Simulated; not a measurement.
YN (model structure, started from the MnP type, Fm-3m, No. 225, 8 atoms in the cell) was calculated with PBE-D3(BJ) (plane waves, PAW).

Numerical settings: plane-wave cutoff 500 eV, 8×12×6 k mesh (along the axes of the cell as run), Fermi–Dirac smearing 0.05 eV, scalar-relativistic PAW data made under PBE.

Cell (relaxed at this level):

```yaml
crystal:
  lattice:
    - [6.88565, 0.00000, 0.00000]
    - [0.00000, 3.44291, 0.00000]
    - [0.00000, 0.00000, 4.86866]
  atoms:
    - { symbol: Y, position: [0.62500, 0.25000, 0.75000] }
    - { symbol: Y, position: [0.12500, 0.25000, 0.75000] }
    - { symbol: Y, position: [0.37500, 0.75000, 0.25000] }
    - { symbol: Y, position: [0.87500, 0.75000, 0.25000] }
    - { symbol: N, position: [0.62500, 0.25000, 0.25000] }
    - { symbol: N, position: [0.12500, 0.25000, 0.25000] }
    - { symbol: N, position: [0.37500, 0.75000, 0.75000] }
    - { symbol: N, position: [0.87500, 0.75000, 0.75000] }
```

What does this level give for the band gap?


band gap: 0.17 eV (on the SCF k mesh)

Spin–orbit coupling is not included.

Computed values are for the static lattice.

The result took around 5 core-minutes (rough).

A model structure was made by putting elements into a prototype or built by hand; here it ended with the formula and space group of a phase in our tables.
